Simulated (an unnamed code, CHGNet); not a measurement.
# SnSe (Fm-3m, No. 225, 2 atoms in the cell; start mp-2693; a measured phase of this formula has another space group): lattice parameter a by level of theory

No measured value is used here.

| level (code) | value (Å) |
|---|---|
| CHGNet-r²SCAN | 6.026 |
| LDA (unnamed code) | 5.897 |
| PBE (unnamed code) | 6.063 |
| PBEsol (unnamed code) | 5.951 |
| PBE-D3(BJ) (unnamed code) | 5.979 |
| PBE-D4 (unnamed code) | 5.975 |
| r²SCAN-D4 (unnamed code) | 5.993 |

CHGNet-r²SCAN, LDA, PBE, PBEsol, PBE-D3(BJ), PBE-D4, r²SCAN-D4: the relaxation could not lower the start's symmetry, so the cell can be a saddle point above a distorted one. PBE-D3(BJ), PBE-D4: a distance lies near a switch of the dispersion term, which can move the cell. The unnamed code's density-functional and Hartree–Fock values are scalar-relativistic unless marked +SOC, with PAW data made under PBE.

Machine-learned potentials (CHGNet-r²SCAN) are trained on DFT data: a solid inside that data is no test of them.

A start named mp-… is a Materials Project structure, which need not be a measured phase.

The unnamed code is an electronic-structure program.
